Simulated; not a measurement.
The reference is PbI$_{2}$ in the CdI2 type structure (space group P-3m1, No. 164; a = 4.439 Å, c = 6.741 Å; layered). Axes: x lies along a and z along c of the hexagonal cell.

It is then changed as follows: biaxial strain +1.84 %, plane normal [001], relaxed out of plane (Cartesian); in-plane vectors clamped, the third vector and the atoms free.

Levels (PAW): PBEsol-D3(BJ) (420 eV, scalar-relativistic without spin-orbit coupling); r2SCAN (500 eV, no spin-orbit coupling); HSE06 (420 eV, without spin-orbit coupling).

One geometry, relaxed with PBEsol-D3(BJ), under each level:

```csv
level,band gap,lowest conduction level above the VBM at special points,electron mass,hole mass
PBEsol-D3(BJ),1.91 eV,A 1.91 eV; Γ 2.25 eV; M 2.56 eV; L 2.97 eV,"0.90 mₑ along k, 0.21 mₑ across (at A)","0.57 mₑ along k, 0.40 mₑ across (at A)"
r2SCAN,[?],[?],[?],[?]
HSE06,2.69 eV,A 2.69 eV; Γ 3.00 eV; M 3.33 eV,–,–
```

Give the withheld r2SCAN results.


- r2SCAN, band gap: 2.40 eV
- r2SCAN, lowest conduction level above the VBM at special points: A 2.40 eV; Γ 2.68 eV; M 3.02 eV; L 3.40 eV
- r2SCAN, electron mass: 1.1 mₑ along k, 0.23 mₑ across (at A)
- r2SCAN, hole mass: 0.60 mₑ along k, 0.41 mₑ across (at A)

Single points use the geometry relaxed with PBEsol-D3(BJ). HSE06 gaps are upper bounds (no full band path). Spin-orbit coupling, missing from the scalar runs, can matter with I and Pb. Effective masses come from finite differences of ±0.01 Å⁻¹. Along k means along the line from Γ to the band edge. Stability against distortions was not tested.
